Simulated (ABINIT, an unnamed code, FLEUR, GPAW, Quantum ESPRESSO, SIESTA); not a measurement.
# Code comparison for SrO (Fm-3m, 2 atoms in the cell)

Self-consistent single point.

```
CELL_PARAMETERS angstrom
      0.00000     2.58000     2.58000
      2.58000     0.00000     2.58000
      2.58000     2.58000     0.00000
ATOMIC_POSITIONS crystal
  Sr 0.00000 0.00000 0.00000
  O  0.50000 0.50000 0.50000
```

Shared settings, as the unnamed code writes them: kpoints.mp_grid.grid = 3 3 3; scf.occupations.method = fermi_dirac; scf.occupations.width = 0.05 eV. Potentials and cutoffs stand in the table.

```
code                                                                                                                                model  pressure (GPa)  gap on the mesh (eV)           cutoff
----------------  -----------------------------------------------------------------------------------------------------------------------  --------------  --------------------  ---------------
FLEUR                                                                        PBE, all-electron FLAPW (FLEUR), scalar-relativistic valence               –                 3.797  Kmax 3.8 1/bohr
SIESTA            GGA PBE, numerical atomic orbitals DZP, PseudoDojo PBE standard norm-conserving potentials (rewritten from UPF to PSML)            5.45                 3.125      grid 350 Ry
GPAW                                                                                         PBE, GPAW PAW datasets PBE (gpaw-data 1.0.1)               –                 3.836           950 eV
ABINIT                                                           PBE, norm-conserving pseudopotentials (PseudoDojo nc-sr-05 PBE standard)            1.72                 3.800            84 Ry
unnamed                                                                                                            PBE, default PAW files            1.58                 3.791          default
Quantum ESPRESSO                                                                           PBE, GBRV 1.5 ultrasoft (PBE) pseudopotentials            1.96                 3.800            40 Ry
```

A dash marks a value that a program does not give, or that is left out as unsure.

Gaps are read on the mesh. The 8 8 8 mesh gives a clearly smaller gap in every program but SIESTA, whose gap hardly changes, so these values are not converged in the mesh.

The spread over the programs that give each value: pressure within 3.87 GPa; gap on the mesh within 0.711 eV.

SIESTA uses small atom-centred bases, whose incompleteness enters pressures, forces and empty levels differently from a plane-wave cutoff. FLEUR treats all electrons, but the usual bases taken here (sphere radii, linearisation, local orbitals, empty states) were not tested for convergence, so the values are no reference for the others. The unnamed code's pressure is given at a fixed set of plane waves, as the other plane-wave codes print theirs; with its correction for the finite basis it is 1.94 GPa (the shift of 0.36 GPa shows how far the cutoff is from converged). The pressure of GPAW is left out: its cutoff lies under the one at which its stress was checked. In the pressure, SIESTA (by 3.73) lies more than 1 GPa from the median of the plane-wave programs. In the gap, SIESTA (by 0.675) lies more than 0.12 eV from the median of the plane-wave programs.

On the base mesh (8 8 8) the same programs gave: the unnamed code pressure 1.43 GPa, gap on the mesh 3.318 eV; Quantum ESPRESSO pressure 1.84 GPa, gap on the mesh 3.328 eV; ABINIT pressure 1.58 GPa, gap on the mesh 3.327 eV; GPAW gap on the mesh 3.366 eV; FLEUR gap on the mesh 3.327 eV; SIESTA pressure 4.39 GPa, gap on the mesh 3.145 eV.

The values differ from the base mesh's, so the mesh still matters here: the table compares the programs at equal settings.

The starting cell has typed, rounded lattice constants, without a prior relaxation at this level.

Left out of this page: CP2K (on another mesh); Elk (not drawn, or without a comparable value).

Keys are those of the unnamed code.
